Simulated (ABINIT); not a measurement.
ABINIT is run on AgBr (Fm-3m, 2 atoms in the cell), and the run fails. The aim is a self-consistent single point with DFT, PBEsol, plane waves, norm-conserving pseudopotentials (PseudoDojo nc-sr-04 PBEsol standard).

Cell that was meant: a = 4.0456 Å, b = 4.0456 Å, c = 4.0456 Å, α = 60.00°, β = 60.00°, γ = 60.00°.

Part of the input:

```
natom 2
ntypat 2
znucl 47 35
typat 1
xcart
         0.0000000000    0.0000000000    0.0000000000
         2.8606450000    2.8606450000    2.8606450000
```

Output (repeated stretches shortened):

```
 ++++++++++++++++++++++++++++++++++++++++++++++++++++++++++++++++++++++++++++++

 Netcdf library supports MPI-IO
-instrng: 30 lines of input have been read from file run.abi

 For atom type 1, psp file is ./Ag.upf
 For atom type 2, psp file is ./Br.upf

 inpspheads: deduce mpsang = 3, n1xccc = 2501.

=======================================================
 invars1m : enter jdtset= 0

--- !WARNING
src_file: m_parser.F90
src_line: 353
message: |
    Attempted to read ndig: 5 integer digits
    from string(1:ndig)= `XCART` to initialize an integer variable
    iomsg: Bad integer for item 1 in list input
...

--- !ERROR
src_file: m_parser.F90
src_line: 2071
mpi_rank: 0
message: |
    An error occurred reading data for keyword ` TYPAT`,
    looking for 2 elements.
    There is a problem with the input string:
     XCART 0.0000000000 0.0000000000 0.0000000000 2.8606450000 2.8606450000 2.8606450000 ANGSTROM ECUT 41 IXC -116133 OCCOPT 1 NBAND 16 KPTOPT 1 NGKPT 7 7 7 NSHIFTK 1 SHIFTK 0 0 0 NSTEP 60 TOLDFE 1.0E-09 DIEMAC 12 PRTWF 0 PRTDEN 0 ENUNIT 1
    Maybe a disagreement between the declared dimension of the array,
    and the number of items provided.
    Action: correct your input file and especially the keyword:  TYPAT
...

 abinit_abort: decision taken to exit. Check above messages for more info
Abort(13) on node 0 (rank 0 in comm 0): application called MPI_Abort(MPI_COMM_WORLD, 13) - process 0

--- !ERROR
src_file: m_parser.F90
src_line: 2071
mpi_rank: 0
message: |
    An error occurred reading data for keyword ` TYPAT`,
    looking for 2 elements.
    There is a problem with the input string:
     XCART 0.0000000000 0.0000000000 0.0000000000 2.8606450000 2.8606450000 2.8606450000 ANGSTROM ECUT 41 IXC -116133 OCCOPT 1 NBAND 16 KPTOPT 1 NGKPT 7 7 7 NSHIFTK 1 SHIFTK 0 0 0 NSTEP 60 TOLDFE 1.0E-09 DIEMAC 12 PRTWF 0 PRTDEN 0 ENUNIT 1
    Maybe a disagreement between the declared dimension of the array,
    and the number of items provided.
    Action: correct your input file and especially the keyword:  TYPAT
...
```

Task: From the messages shown, name the fault and mend the input.

Result: The fault is a list of atom types shorter than the atom count. Every atom needs a type. To fix it, complete the list. The program stopped before any SCF iteration.

The sound input it was made from differs as follows (other fixes are possible):
```diff
-typat 1
+typat 1 2
```

With that input, the run converged in 11 iterations: free energy E − TS -4643.17 eV; top of the valence band (on the code's own zero) 4.89 eV; gap on the k-point mesh 0.58 eV; pressure -1.27 GPa (DFT, PBEsol, plane waves, norm-conserving pseudopotentials (PseudoDojo nc-sr-04 PBEsol standard)).

On the sound input: the starting cell comes from a database of computed structures (which also holds hypothetical and non-ambient phases and stackings), without a prior relaxation at this level. Its lattice was rescaled by a random factor within 2.5 % of one.
